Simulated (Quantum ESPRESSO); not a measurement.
Worked example: self-consistent single point of Co3SbO8 (R-3m, 12 atoms in the cell) in Quantum ESPRESSO.

Method: PBEsol, PSlibrary PAW (PBE) pseudopotentials (plane waves; Quantum ESPRESSO).

```xyz
12
Lattice="2.9250 1.6888 4.7762 -2.9250 1.6888 4.7762 0.0000 -3.3775 4.7762" Properties=species:S:1:pos:R:3 pbc="T T T"
Co    -1.4625    -0.8444     4.7762
Co     1.4625    -0.8444     4.7762
Co     0.0000     1.6888     4.7762
Sb     0.0000     0.0000     0.0000
O     -1.3931     0.8043     5.7574
O      1.3931    -0.8043     8.5711
O      0.0000    -1.6086     5.7574
O      0.0000     1.6086     8.5711
O      1.3931     0.8043     5.7574
O     -1.3931    -0.8043     8.5711
O      0.0000     0.0000    10.4349
O      0.0000     0.0000     3.8936
```
Moments meant for the start (each program seeds them in its own way; μB, in the order of the atoms Co Co Co Sb O O O O O O O O): 3.0 3.0 3.0 0.0 0.0 0.0 0.0 0.0 0.0 0.0 0.0 0.0.

Reference input (self-consistent single point, DFT, PBEsol, plane waves, PSlibrary PAW (PBE) pseudopotentials): ecutwfc = 55 Ry; ecutrho = 330 Ry; occupations = smearing; smearing = methfessel-paxton; degauss = 0.0073499 Ry; nspin = 2; input_dft = pbesol; K_POINTS = automatic 5 5 5 0 0 0; conv_thr = 1e-11 Ry; mixing_beta = 0.3. This run's input differs from it in these lines:

```diff
@@ -17,2 +17,3 @@
    degauss = 0.0073499
+   nbnd = 40
    nspin = 2
```

Log, with long lists cut:

```
     Self-consistent Calculation

     iteration #  1     ecut=    55.00 Ry     beta= 0.30

     total energy              =   -1149.25787395 Ry
     estimated scf accuracy    <       3.04543507 Ry

     total magnetization       =     0.00 Bohr mag/cell
     absolute magnetization    =     2.00 Bohr mag/cell

     iteration #  2     ecut=    55.00 Ry     beta= 0.30

     total energy              =   -1149.89590117 Ry
     estimated scf accuracy    <       1.26542729 Ry

     total magnetization       =     0.00 Bohr mag/cell
     absolute magnetization    =     2.40 Bohr mag/cell

     iteration #  3     ecut=    55.00 Ry     beta= 0.30

   [... lines left out ...]
     atom   2 (R=0.134)  charge=  6.2178  magn=  0.0112
     atom   3 (R=0.134)  charge=  6.2178  magn=  0.0112
     atom   4 (R=0.143)  charge=  0.8609  magn=  0.0025
     atom   5 (R=0.134)  charge=  5.1955  magn=  0.0143
     atom   6 (R=0.134)  charge=  5.1955  magn=  0.0143
     atom   7 (R=0.134)  charge=  5.1955  magn=  0.0143
     atom   8 (R=0.134)  charge=  5.1955  magn=  0.0143
     atom   9 (R=0.134)  charge=  5.1955  magn=  0.0143
     atom  10 (R=0.134)  charge=  5.1955  magn=  0.0143
     atom  11 (R=0.134)  charge=  5.1445  magn= -0.0602
     atom  12 (R=0.134)  charge=  5.1445  magn= -0.0602
     End of self-consistent calculation

     the Fermi energy is     5.8842 ev

!    total energy              =   -1150.09877772 Ry
     estimated scf accuracy    <          3.6E-12 Ry
     smearing contrib. (-TS)   =       0.00000000 Ry
     internal energy E=F+TS    =   -1150.09877772 Ry

     total magnetization       =     0.00 Bohr mag/cell
     absolute magnetization    =     0.63 Bohr mag/cell

     convergence has been achieved in  69 iterations

     Forces acting on atoms (cartesian axes, Ry/au):

     atom    1 type  1   force =     0.00000000    0.00000000    0.00000000
     atom    2 type  1   force =     0.00000000    0.00000000    0.00000000
     atom    3 type  1   force =     0.00000000   -0.00000000    0.00000000
     atom    4 type  2   force =     0.00000000    0.00000000    0.00000000
   [... lines left out ...]

     Total force =     0.065586     Total SCF correction =     0.000001

          total   stress  (Ry/bohr**3)                   (kbar)     P=      -68.16
  -0.00053506   0.00000000   0.00000000          -78.71        0.00        0.00
   0.00000000  -0.00053506  -0.00000000            0.00      -78.71       -0.00
   0.00000000   0.00000000  -0.00031999            0.00        0.00      -47.07

   JOB DONE.
```

The run converged in 69 iterations. Against the reference run the free energy goes up by 12.5 meV/atom, the pressure goes from -6.33 to -6.82 GPa, the largest force goes from 0.586 to 0.794 eV/Å and the size of the net moment goes from 0.17 to 0.00 μB/atom. The full log also holds: “c_bands:  1 eigenvalues not converged”. The full log also holds: “c_bands:  2 eigenvalues not converged”.

The starting cell comes from a database of computed structures (which also holds hypothetical and non-ambient phases and stackings), without a prior relaxation at this level. Spin-orbit coupling is off. With 40 bands per spin for 80 electrons, no band is left empty: every state is filled and the net moment is forced to zero. The changes against the reference run come from this constraint, so this is not the ground state. The reference run has 48 bands, keeps a net moment of 2.0 μB per cell and lies lower in energy. With a pressure of about -7 GPa the cell is away from its equilibrium volume at this level.

Cost on one core of a shared machine: roughly 40 min.
